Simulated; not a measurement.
The parent structure is ZnSiP2 in the chalcopyrite structure (space group I-42d, No. 122; a = 5.419 Å, c = 10.540 Å). Axes: x, y, z lie along a, b, c of the conventional cell.

Structures relaxed with Kohn–Sham DFT with the PBE functional, run with PAW and 420 eV plane waves, no spin-orbit coupling.

Base:

Simulated powder pattern, Cu Kα, λ = 1.54184 Å (kinematic, ideal powder, no thermal factors, no anomalous dispersion; the 10 strongest lines at most, above 2 %, up to 2θ = 90°):

```
2θ (°)  I/Imax (%)    hkl
------  ----------  -----
18.41           13  (101)
28.81          100  (112)
30.32          7.0  (103)
38.11          7.9  (211)
47.46           22  (220)
48.17           42  (204)
56.47           27  (312)
57.74           13  (116)
77.88           10  (316)
88.90           14  (424)
```

After one change:

Simulated powder pattern, Cu Kα, λ = 1.54184 Å (kinematic, ideal powder, no thermal factors, no anomalous dispersion; the 10 strongest lines at most, above 2 %, up to 2θ = 90°):

| 2θ (°) | I/Imax (%) |
|---|---|
| 18.33 | 13 |
| 28.59 | 100 |
| 29.84 | 7.1 |
| 38.06 | 7.8 |
| 47.46 | 21 |
| 47.60 | 43 |
| 56.34 | 27 |
| 56.59 | 13 |
| 76.90 | 10 |
| 88.48 | 14 |

What was done to the base?
A. uniaxial strain ε_zz = +3.00 %
B. uniaxial strain ε_zz = +0.75 %
C. uniaxial strain ε_zz = +2.25 %
D. uniaxial strain ε_zz = +1.50 %

C, uniaxial strain ε_zz = +2.25 %. Its volume per atom is 19.78 Å³ against 19.34 Å³, and its space group is I-42d (No. 122).

Stability against distortions was not tested.
